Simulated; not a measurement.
# Rock-salt LaS

Method: revPBE (plane waves, PAW).

Numerical settings: plane-wave cutoff 520 eV, scalar-relativistic PAW data made under PBE.

Cell: relaxed at this level.

```yaml
equilibrium_volume_per_atom: 25.89 Å³/atom
lattice_parameter_a: 5.917 Å
```

Note: the relaxation could not lower the start's symmetry, so the cell can be a saddle point above a distorted one.

Spin–orbit coupling is not included.

Static lattice: no zero-point or thermal effects.

It cost around 90 core-seconds (rough) of CPU time.
